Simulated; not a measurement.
The starting structures come from a database of crystals and need not be the phases stable at ambient conditions.

 Where the default PAW files enter, the runs use the earlier of the program's two default sets.

Evanescent states of CdI₂ (R3m, not sure to be the ambient phase, 12 atoms a cell, 35.5 Å³ an atom) along the normal of (001)

Computed with PBEsol (plane waves, PAW).

The gap is the functional's own, uncorrected, and κ follows it; spin-orbit coupling is left out. Mid-gap values are interpolated between the computed energies.

Energies count from the valence-band top; κ is the least over a 12×12 mesh across the current.

```csv
E (eV),κ (1/Å),where
0.06,0.098,Γ
0.17,0.117,Γ
0.28,0.132,Γ
0.39,0.144,Γ
0.49,___,Γ
0.60,___,Γ
0.71,___,Γ
0.82,___,Γ
0.94,___,Γ
1.04,___,Γ
1.16,___,Γ
1.26,___,Γ
1.38,___,Γ
1.49,___,Γ
1.59,___,Γ
1.71,0.150,Γ
1.81,0.140,Γ
1.93,0.127,Γ
2.04,0.110,Γ
```

Question: Fill in the missing entries.

Answer: 
- 0.49, κ (1/Å): 0.153
- 0.60, κ (1/Å): 0.160
- 0.71, κ (1/Å): 0.165
- 0.82, κ (1/Å): 0.169
- 0.94, κ (1/Å): 0.172
- 1.04, κ (1/Å): 0.173
- 1.16, κ (1/Å): 0.173
- 1.26, κ (1/Å): 0.171
- 1.38, κ (1/Å): 0.168
- 1.49, κ (1/Å): 0.164
- 1.59, κ (1/Å): 0.158
